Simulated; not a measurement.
## AlAs: element substitutions

Start from AlAs in the zinc blende structure (space group F-43m, No. 216; a = 5.6747 Å).

Each row replaces one element on all its sites; cell and atoms are relaxed.

All numbers come from plane-wave PAW DFT at the PBEsol level (unnamed code 420 eV), no SOC.

```json
[
 {"variant": "base", "band gap": "1.34 eV", "shortest interatomic distance": "2.457 Å"},
 {"variant": "As → Ga", "band gap": "zero", "shortest interatomic distance": "2.527 Å"},
 {"variant": "As → P", "band gap": "___", "shortest interatomic distance": "___"},
 {"variant": "As → Fe", "band gap": "zero", "shortest interatomic distance": "2.375 Å"}
]
```

Problem. Complete the table.

Solution. 
- As → P, band gap: 1.45 eV
- As → P, shortest interatomic distance: 2.369 Å

AlFe was run ferromagnetic and keeps a moment of about 2.1 μB per formula unit; other magnetic orders were not ruled out for it. The other three compounds were run without spin polarisation. No phonon test of stability was made. As relaxed here, AlGa and AlFe are hypothetical phases, not in the database extracts checked.
